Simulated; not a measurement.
# Sensitivity of a calculation on BaPbO3 (C2/m, 10 atoms in the cell) to its settings

BaPbO$_{3}$ has the monoclinic space group C2/m (No. 12), Pearson symbol mS20. Conventional cell: a = 8.531 Å, b = 8.481 Å, c = 6.012 Å, α = γ = 90.00°, β = 134.65°. O1 on 4g is surrounded by 2 Pb at 2.150 Å and 2 Ba at 2.846 Å and 2 Ba at 3.176 Å (octahedral). Ba on 4i is surrounded by 5 O at 2.706–2.846 Å and 7 O at 3.005–3.364 Å. Pb on 4f has 6 O at 2.149–2.153 Å (octahedral). O2 on 4i has 2 Pb at 2.149 Å and 1 Ba at 2.706 Å and 2 Ba at 3.005–3.051 Å and 1 Ba at 3.364 Å. O3 on 4h sees 2 Pb at 2.153 Å and 2 Ba at 2.797 Å and 2 Ba at 3.239 Å (octahedral). (Neighbours: up to the widest gap in distance over summed covalent radii, below 1.35, at either atom; cation-cation and far metal-metal contacts left out.)
(The calculation used a cell of 10 atoms; values per cell refer to that cell.)

Base run A: PBEsol, default PAW files made with PBE, self-consistent single point.

Its settings: basis.ecutwfc = 420 eV; kpoints.mp_grid.grid = 5 5 6; hamiltonian.xc = pbesol; hamiltonian.pseudopotentials = {kind: paw} (the program's default PAW files); scf.occupations.method = methfessel_paxton; scf.occupations.width = 0.272 eV.

The starting cell comes from a database of published, mostly measured structures (it also holds non-ambient and calculated ones), without a prior relaxation at this level. The program's pressure includes its estimate of the finite-basis (Pulay) stress. A gap is left out here, as mesh or smearing make it unsure.

ΔF is the free energy per atom less that of run A. A dash stands where there is no value to compare (another energy zero or no entropy term, no result, no spin, no clean gap, or a mesh too coarse for one). Absolute energies have different zeros for different potentials, functionals, Hubbard and dispersion terms and are not compared across them.

Run A gave: pressure (GPa) 1.34; largest force (eV/Å) 0.184.

Runs:
- B: scf.occupations.method: methfessel_paxton → tetrahedron; scf.occupations.width: 0.272 eV → default
- C: magnetization.noncollinear: default → true; magnetization.spin_orbit: default → true [PBEsol with spin-orbit coupling]
- D: scf.eigensolver.kind: default (the program chose band_cg) → davidson
- E: scf.mixing.algorithm: default (the program chose MSR1) → anderson; scf.mixing.beta: default → 1
- F: scf.mixing.algorithm: default (the program chose MSR1) → anderson

**Question.** What does run B change against A?

**Answer.** The free energy drops by 1.6 meV/atom, the pressure goes from 1.34 to 1.50 GPa and the largest force hardly changes (0.184 to 0.185 eV/Å).

**Question.** What does run C change against A?

**Answer.** The pressure goes from 1.34 to 1.10 GPa and the largest force moves little (0.184 to 0.181 eV/Å).

| run | ΔF (meV/atom) | pressure (GPa) | largest force (eV/Å) |
|---|---|---|---|
| A | 0.00 | 1.34 | 0.184 |
| B | -1.65 | 1.50 | 0.185 |
| C | – | 1.10 | 0.181 |
| D | 0.00 | 1.34 | 0.184 |
| E | 0.00 | 1.34 | 0.184 |
| F | 0.00 | 1.34 | 0.184 |

Keys are those of the program.
